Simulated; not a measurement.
Consider MgSe in the rock salt structure (space group Fm-3m, No. 225; a = 5.473 Å). Axes: x, y, z lie along the cube axes.

Calculations: r2SCAN (PAW; 500 eV plane waves; spin-orbit coupling left out), earlier PAW set.

The change: an isotropic linear strain of −1.32 %; the atoms relax in the strained cell.

Question: Predict the stress tensor and what it implies for the stiffness.

Answer: Stress of the strained cell less that of the base (GPa, compression positive):
```
   2.86    0.00    0.00
   0.00    2.86    0.00
   0.00    0.00    2.86
```

Then B = −ΔP/(ΔV/V₀) with ΔV/V₀ = -0.0391 gives secant stiffness values (nonlinear terms included at this strain): B ≈ 73 GPa.

As a check, the harmonic strain energy −½ V₀ Δσ:ε is 7.3 meV/atom; the computed energy rise is 6.9 meV/atom.

Whether these cells are dynamically stable was not tested.
